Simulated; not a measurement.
Here is the system:

```
PbTe
1.0
    0.13820     3.30747     3.30747
    3.30747     0.13820     3.30747
    3.30747     3.30747     0.13820
Te Pb
1 1
Direct
  0.00000   0.00000   0.00000
  0.50000   0.50000   0.50000
```

Calculation: PBEsol with spin-orbit coupling, rigid bands (plane waves, PAW). Condition of this run: uniaxial stress along [111] of -2 GPa (compression positive) (the target of the relaxation). Cell: cell and atoms relaxed with PBEsol, then loaded as said, with inversion symmetry kept.

### Question
Is this a good metal at this level?

### Answer
No. The valence and conduction bands overlap by about 0.23 eV on the k-mesh, and few carriers conduct, as in a semimetal. N(E_F) = 0.072 states/eV a cell at 300 K and the Drude plasma energy along x, y and z alike is 0.79 eV, several times under that of a simple or noble metal. PBEsol tends to underestimate gaps, and real unloaded PbTe is a narrow-gap semiconductor, so the missing gap may be due to the functional, the load or both.
